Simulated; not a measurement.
Take AlN in the zinc blende structure (space group F-43m, No. 216; a = 4.403 Å) as the base. Axes: x, y, z lie along the cube axes.

Level of theory: PBE (plane waves to 420 eV, PAW, no SOC).

A first run, uniaxial strain ε_yy = +1.31 %, gives secant values C11 ≈ 280 GPa and C12 ≈ 140 GPa from its stress. A second run applies biaxial strain +1.21 %, plane normal [001], relaxed out of plane.

Q: What does linear elasticity predict for −ε⊥/ε∥ in the second run, and what does the run give?

A: Linear elasticity: 2 C12/C11 = 1.00. The run gives 1.09; any difference comes from nonlinear terms at these strains and numerical noise.

No phonon test of stability was made. This is not the structure that AlN has at room temperature and ambient pressure.

The program is a first-principles code.
